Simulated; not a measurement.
Input:

```xyz
10
Lattice="7.4551 0.0000 0.0000 0.0000 4.3054 0.0000 -2.4863 0.0000 9.9096" Properties=species:S:1:pos:R:3 pbc="T T T"
Bi     2.3866     0.0000     2.0338
Bi     6.3217     2.1527     1.9121
Bi     2.5294     0.0000     7.9726
Bi    -1.2907     2.1527     7.9909
Se     0.0183     0.0000     0.0061
Te     3.7041     2.1527     0.0750
Te     0.0161     0.0000     6.2608
Te     3.7002     2.1527     6.1686
Te     5.0030     0.0000     3.6436
Se     1.2137     2.1527     3.5747
```

No spin polarisation.

The values are results of plane-wave PAW DFT at the PBE-D3(BJ) level (unnamed code 420 eV), without spin-orbit coupling, not measurements. k-mesh 5×8×4 (Γ-centred); smearing 0.05 eV (Fermi–Dirac).

Predict the gap character and band gap.


* **Gap character (in this cell's own zone, which can be folded)**: direct at Γ
* **Band gap**: 0.20 eV

These are small ordered cells, not random alloys; other orderings at the same x differ. Spin-orbit coupling, missing from the scalar runs, can matter with Bi and Te. No phonon test of stability was made. The cell was made from Bi2Te3 by this change: x(Se) = 0.333, 10 atoms, Pm. The zero or small gap of Bi2Te2Se can change with the level of theory.
